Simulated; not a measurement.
Diamond-structure Si (the strain lowers its symmetry to I4_1/amd; this is not the β-tin phase), the program with PBEsol, rigid bands: Condition of this run: biaxial strain xx = yy = -1.5 %, z clamped. band gap 0.33 eV, N_c = 1.95e19 cm⁻³ and N_v = 1.89e19 cm⁻³ at 300 K, conductivity masses along y (a = (0.00, 2.68, 2.72) Å; b = (2.68, 0.00, 2.72) Å; c = (2.68, 2.68, 0.00) Å) of 0.339 mₑ (electrons) and 0.281 mₑ (holes). Take k_BT = 0.02585 eV.

Q: Find the intrinsic carrier density and the intrinsic Fermi level.

A: n_i = √(N_c N_v) exp(−E_g/2k_BT) = 1.92e19 × exp(−6.38) = 3.2e16 cm⁻³. The level lies (k_BT/2) ln(N_v/N_c) = 0 meV from mid-gap (positive towards the conduction band). Each 0.1 eV added to the gap lowers n_i by a factor of 6.9.

Q: A film of it is 8 nm thick, with its normal along the direction named. Estimate the confinement energies in an infinite well.

A: ħ²π²/(2m t²) = 0.376 eV·nm²/(m/mₑ × t²) gives 17.3 meV for electrons and 20.9 meV for holes, so the gap would widen to about 0.37 eV. Finite barriers and nonparabolic bands lower this, and with several valleys or bands the heaviest mass along the normal sets the lowest level, not this average.

Q: What thermal injection velocity √(2k_BT/πm) limits a ballistic channel along the direction named?

A: 9.24e6 cm/s for electrons and 1.01e7 cm/s for holes, a ratio of √(m_h/m_e) = 0.910, for dilute carriers.

Rigid, parabolic bands with the computed gap, which PBEsol makes too small for silicon, so that n_i comes out orders of magnitude too high; masses take one relaxation time for all states. Spin-orbit coupling is left out; where it splits the top of the valence band, N_v and the p-type Seebeck coefficient come out somewhat high without it.
